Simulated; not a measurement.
Take Ba2ZnN2 (space group I4/mmm, No. 139; a = 4.124 Å, c = 12.794 Å) as the base.

Levels (PAW): PBEsol (420 eV, without spin-orbit coupling); HSE06 (420 eV, no spin-orbit coupling).

The geometry is relaxed with PBEsol.

```
Property           Value
---------------  -------
PBEsol band gap  0.42 eV
```

With HSE06 at the same geometry, the band gap grows by 0.78 eV to 1.20 eV.

Single points use the geometry relaxed with PBEsol. HSE06 gaps are upper bounds (no full band path). Whether these cells are dynamically stable was not tested.
